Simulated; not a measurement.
The reference is Si (space group P4_32_12, No. 96; a = 5.680 Å, c = 6.827 Å; the dense, four-coordinated ST12 structure known from Ge-III, not silicon's stable diamond phase).

(Cell as relaxed with PBE.)

Levels (PAW): PBE (420 eV, no spin-orbit coupling); PBEsol (420 eV, scalar-relativistic without spin-orbit coupling).

Each level relaxes its own structure.

| base | PBE | PBEsol |
|---|---|---|
| volume per atom | 18.36 Å³ | 17.79 Å³ |
| lattice parameter a | 10.734 bohr | 10.651 bohr |

The change: cell and atoms relaxed at a pressure of 1.5 GPa.

```csv
quantity,PBE,PBEsol
shortest interatomic distance,4.467 bohr,?
c/a ratio,1.195,?
```

Question: Predict the PBEsol column.

Answer: 
- shortest interatomic distance, PBEsol: 4.441 bohr
- c/a ratio, PBEsol: 1.186

PBE's shortest interatomic distance lies 0.026 bohr above PBEsol's (0.6 %); PBE's c/a ratio lies 0.009 above PBEsol's. Neither level is exact; PBEsol is the comparison here, not a measurement.

Load acts through the strain it causes; cell and atoms are relaxed under it. Whether these cells are dynamically stable was not tested.
